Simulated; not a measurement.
ZnS: band gap against strain

ZnS (wurtzite, P6_3mc, 19.226 Å³/atom at rest, c along z) under a strain ε along c (axis z), the other axes held. PBEsol in a plane-wave DFT program (PAW, default set), 420 eV, 10×10×6 Γ-centred mesh, Fermi-Dirac smearing 0.05 eV; ions are relaxed within the symmetry of each cell. Gaps are the smallest over the k-mesh and a band path, without spin-orbit coupling; in all rows the valence edge lies at Γ and the conduction edge at Γ.

Here s stands for strain and Eg for gap.

| strain (%) | gap (eV) |
|---|---|
| -3.00 | ? |
| -1.80 | 2.286 |
| -1.20 | 2.243 |
| -0.60 | 2.199 |
| 0.00 | 2.155 |

Task: Fit Eg against s with a straight line, and predict the withheld value at s = -3.00.

Result: Means: s -0.90000, Eg 2.2207. About the means, the sum of products is -0.13110 and the sum of squares of s is 1.8000; the slope is their ratio. Least squares gives Eg = 2.1552 - 0.07283·s. Residuals (row less fit): -0.0003, 0.0004, 0.0001, -0.0002; standard error 0.0004 (degrees of freedom: 2). Over these rows the gap moves by -7.3 ± 0.03 eV per unit strain. At the withheld row, Eg = 2.1552 - 0.07283 × (-3.0) = 2.3737 eV. The calculation gives 2.315 eV, 0.0587 eV below the prediction (36.7 % of the range of Eg over all five rows, the withheld one included). The row lies outside the fitted rows, so this is an extrapolation. The fitted rows scatter only by rounding.

The fitted rows are straight to within rounding, so a miss this large isn't the next term of a smooth law: the slope changes abruptly between -1.80 and -3.00 %. That is what a crossing of two valence states at Γ gives, where another state becomes the valence edge though the edge stays at Γ. ZnS is here the high-temperature form. Rows are the converged runs of the series near zero and its far end; series whose fitted rows scatter by over a few per cent of the range, as at a crossing or softening among them, aren't shown in this form. Most that stay on the fit to the last digits aren't either.
